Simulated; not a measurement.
Defect: interstitial K in rutile TiO2, charge state +1. Computed with PBE, PAW (plane waves to 420 eV).

72-site cell at the relaxed PBE lattice, one k-point at (0.250, 0.250, 0.250), smearing 0.01 eV, spin-restricted, no finite-size correction. Energies are static. The charge state is imposed; whether it is stable for some Fermi level was not computed. Sites that were not tried may lie lower.

Barriers: single points on a 2×2×2 k-point mesh shifted by half a step at the bands' geometries.

Relaxed starting cell (atoms counted from 1):

```yaml
crystal:
  lattice:
    - [9.28699, 0.00000, 0.00000]
    - [0.00000, 9.28699, 0.00000]
    - [0.00000, 0.00000, 8.89145]
  atoms:
    - { symbol: Ti, position: [0.98931, 0.21410, 0.99384] }
    - { symbol: Ti, position: [0.00785, 0.00236, 0.32658] }
    - { symbol: Ti, position: [0.00983, 0.00090, 0.67045] }
    - { symbol: Ti, position: [0.01558, 0.52428, 0.99266] }
    - { symbol: Ti, position: [0.00578, 0.49752, 0.31923] }
    - { symbol: Ti, position: [0.99204, 0.50832, 0.65688] }
    - { symbol: Ti, position: [0.54624, 0.97151, 0.00232] }
    - { symbol: Ti, position: [0.49904, 0.99793, 0.34346] }
    - { symbol: Ti, position: [0.48840, 0.00341, 0.66454] }
    - { symbol: Ti, position: [0.49265, 0.50347, 0.00147] }
    - { symbol: Ti, position: [0.49967, 0.49521, 0.34172] }
    - { symbol: Ti, position: [0.50065, 0.50269, 0.65892] }
    - { symbol: Ti, position: [0.28102, 0.23379, 0.17088] }
    - { symbol: Ti, position: [0.23661, 0.25479, 0.50053] }
    - { symbol: Ti, position: [0.27476, 0.24658, 0.83038] }
    - { symbol: Ti, position: [0.27176, 0.76031, 0.17535] }
    - { symbol: Ti, position: [0.23335, 0.74257, 0.50199] }
    - { symbol: Ti, position: [0.26925, 0.75864, 0.82920] }
    - { symbol: Ti, position: [0.73266, 0.25416, 0.17776] }
    - { symbol: Ti, position: [0.76708, 0.24470, 0.50167] }
    - { symbol: Ti, position: [0.72581, 0.25399, 0.82438] }
    - { symbol: Ti, position: [0.73232, 0.73242, 0.16987] }
    - { symbol: Ti, position: [0.75815, 0.76754, 0.49618] }
    - { symbol: Ti, position: [0.73345, 0.74198, 0.82558] }
    - { symbol: O, position: [0.17470, 0.14409, 0.00304] }
    - { symbol: O, position: [0.15673, 0.15527, 0.33279] }
    - { symbol: O, position: [0.15541, 0.15611, 0.66793] }
    - { symbol: O, position: [0.15888, 0.66112, 0.99949] }
    - { symbol: O, position: [0.15826, 0.63873, 0.33006] }
    - { symbol: O, position: [0.15735, 0.63746, 0.67037] }
    - { symbol: O, position: [0.65316, 0.14447, 0.00027] }
    - { symbol: O, position: [0.65547, 0.14726, 0.33617] }
    - { symbol: O, position: [0.65392, 0.14769, 0.66360] }
    - { symbol: O, position: [0.65820, 0.62375, 0.99900] }
    - { symbol: O, position: [0.65358, 0.64751, 0.34246] }
    - { symbol: O, position: [0.65085, 0.64863, 0.66003] }
    - { symbol: O, position: [0.08269, 0.39130, 0.15771] }
    - { symbol: O, position: [0.08926, 0.39982, 0.49924] }
    - { symbol: O, position: [0.08505, 0.38202, 0.85549] }
    - { symbol: O, position: [0.12574, 0.89759, 0.21277] }
    - { symbol: O, position: [0.09139, 0.89757, 0.49978] }
    - { symbol: O, position: [0.12579, 0.89702, 0.78760] }
    - { symbol: O, position: [0.59027, 0.39472, 0.16928] }
    - { symbol: O, position: [0.59366, 0.39861, 0.50140] }
    - { symbol: O, position: [0.58753, 0.39439, 0.83136] }
    - { symbol: O, position: [0.57522, 0.87770, 0.18960] }
    - { symbol: O, position: [0.60320, 0.90570, 0.50147] }
    - { symbol: O, position: [0.57576, 0.88238, 0.81162] }
    - { symbol: O, position: [0.41688, 0.09359, 0.16653] }
    - { symbol: O, position: [0.39750, 0.09582, 0.49914] }
    - { symbol: O, position: [0.41159, 0.09773, 0.83347] }
    - { symbol: O, position: [0.40801, 0.59775, 0.16841] }
    - { symbol: O, position: [0.40013, 0.59032, 0.49969] }
    - { symbol: O, position: [0.40685, 0.59757, 0.83360] }
    - { symbol: O, position: [0.91277, 0.11889, 0.16224] }
    - { symbol: O, position: [0.90725, 0.10257, 0.49960] }
    - { symbol: O, position: [0.91066, 0.11514, 0.83661] }
    - { symbol: O, position: [0.90773, 0.60990, 0.16312] }
    - { symbol: O, position: [0.90601, 0.60346, 0.50195] }
    - { symbol: O, position: [0.90727, 0.61042, 0.83551] }
    - { symbol: O, position: [0.34937, 0.34814, 0.00254] }
    - { symbol: O, position: [0.34612, 0.34826, 0.33514] }
    - { symbol: O, position: [0.34400, 0.35034, 0.66584] }
    - { symbol: O, position: [0.35443, 0.84901, 0.00048] }
    - { symbol: O, position: [0.35244, 0.83873, 0.35008] }
    - { symbol: O, position: [0.35235, 0.83876, 0.65203] }
    - { symbol: O, position: [0.83723, 0.35158, 0.99986] }
    - { symbol: O, position: [0.84044, 0.35367, 0.33344] }
    - { symbol: O, position: [0.84019, 0.35322, 0.66886] }
    - { symbol: O, position: [0.74553, 0.86752, 0.00116] }
    - { symbol: O, position: [0.84324, 0.85018, 0.32333] }
    - { symbol: O, position: [0.84299, 0.85035, 0.67612] }
    - { symbol: K, position: [0.98959, 0.88417, 0.00055] }
```
Cell charge +1.

End state 1 differs by these moves (Å; atoms that move under 0.15 Å are left out):

```
atom  element     Δx     Δy     Δz
----  -------  -----  -----  -----
1          Ti   0.05  -1.64   0.16
2          Ti   0.07  -0.13   0.06
4          Ti  -0.11  -0.62   0.17
5          Ti  -0.22   0.09   0.13
6          Ti  -0.04  -0.12   0.16
7          Ti  -0.44   0.28   0.02
8          Ti  -0.14  -0.12  -0.04
11         Ti   0.13   0.14  -0.02
12         Ti   0.02  -0.18   0.01
13         Ti  -0.16   0.17   0.01
15         Ti  -0.22  -0.01  -0.04
16         Ti  -0.17  -0.23  -0.15
18         Ti   0.18  -0.09  -0.06
21         Ti   0.19  -0.05   0.03
22         Ti   0.11   0.26  -0.10
24         Ti  -0.22   0.03  -0.03
25          O  -0.25   0.20  -0.01
28          O   0.23  -0.37   0.13
29          O  -0.10   0.11   0.01
30          O  -0.05   0.17   0.08
34          O  -0.06   0.23   0.02
37          O   0.10  -0.01   0.18
39          O   0.12   0.17  -0.21
40          O  -0.32   0.04  -0.53
42          O  -0.02   0.32   0.28
46          O   0.08   0.17  -0.15
48          O   0.06   0.14   0.18
49          O  -0.17   0.02  -0.01
55          O  -0.08  -0.14   0.14
57          O  -0.10  -0.19  -0.04
58          O  -0.01  -0.16  -0.08
60          O  -0.31  -0.43  -0.15
67          O   0.12  -0.20   0.02
69          O   0.09  -0.19  -0.07
70          O   0.64   0.05   0.11
73          K   0.09  -1.27  -0.73
```

**Question.** Estimate the forward and backward barriers to end state 1 that PBE, PAW returns for this input.

**Answer.** forward 1.46 eV, backward 0.34 eV; at the saddle point atom 1 has neighbours O at 1.78, 2 O at 1.83, O at 2.10, O at 2.24 Å. The check of the saddle point's order was inconclusive.
